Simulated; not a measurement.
The structure below was relaxed with DFT with PBE, PAW potentials and a 420 eV plane-wave cutoff, scalar-relativistic without spin-orbit coupling.

Space group F-43m (No. 216); a = b = c = 5.683 Å, α = β = γ = 90.00°

| atom | site | symmetry | x | y | z |
|---|---|---|---|---|---|
| As | 4c | -43m | 0.2500 | 0.2500 | 0.2500 |
| Zn | 4a | -43m | 0.0000 | 0.0000 | 0.0000 |

Question: Write out a cell with all atoms.

Answer: 
```cif
data_As4Zn4
_chemical_formula_sum 'As4 Zn4'
_space_group_name_H-M_alt 'P 1'
_space_group_IT_number 1
_cell_length_a 5.68259
_cell_length_b 5.68259
_cell_length_c 5.68259
_cell_angle_alpha 90.000
_cell_angle_beta 90.000
_cell_angle_gamma 90.000
loop_
_space_group_symop_operation_xyz
  'x, y, z'
loop_
_atom_site_label
_atom_site_type_symbol
_atom_site_fract_x
_atom_site_fract_y
_atom_site_fract_z
_atom_site_occupancy
As1 As 0.25000 0.25000 0.25000 1
Zn1 Zn 0.00000 0.00000 0.00000 1
As2 As 0.25000 0.75000 0.75000 1
Zn2 Zn 0.00000 0.50000 0.50000 1
As3 As 0.75000 0.25000 0.75000 1
Zn3 Zn 0.50000 0.00000 0.50000 1
As4 As 0.75000 0.75000 0.25000 1
Zn4 Zn 0.50000 0.50000 0.00000 1
```
This is the conventional cell.

A substituted structure can be a hypothetical phase: it was relaxed in the symmetry of its start and not tested for stability. Run without spin polarisation: ZnAs (odd electron count).
